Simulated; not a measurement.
Base system: La2O3 (space group P-3m1, No. 164; a = 3.906 Å, c = 6.040 Å).

The other end (x = 1) is La₂S₃ (space group P-3m1, No. 164; a hypothetical phase, not in the database extracts checked): 25.55 Å³/atom, gap 2.11 eV; this end may not be an ambient phase.

Level of theory: PBEsol, without spin-orbit coupling.

For the base:

Shortest interatomic distance: 2.349 Å

The change: S replaces 83.3 % of the O, ordered in a cell of 10 atoms (starting symmetry C2/m) and fully relaxed.

Starting cell:

```
La4S5O
1.0
   -4.47214     0.00000     0.00000
    0.00000    -7.74597     0.00000
    2.23607     3.87299     6.91519
La O S
4 1 5
Cartesian
  0.00000  -5.16398   1.69670
 -2.23607  -1.29100   1.69670
 -2.23607   1.29100   5.21849
  0.00000  -2.58199   5.21849
  0.00000   0.00000   0.00000
 -2.23607  -3.87299   0.00000
  0.00000  -5.16398   4.46731
 -2.23607  -1.29100   4.46731
 -2.23607   1.29100   2.44788
  0.00000  -2.58199   2.44788
```

Question: Predict the new mixing energy and shortest interatomic distance.

Answer: The mixing energy comes out as +165 meV/atom (against an end that may be hypothetical); the shortest interatomic distance shrinks by 0.0683 Å (2.349 Å → 2.280 Å).

Each cell is one ordered arrangement of few atoms, which overstates ordering effects compared with a random alloy. Whether these cells are dynamically stable was not tested. Under x(S) = 0.833, 10 atoms, C2/m the cell changed shape so far that it is another structure.
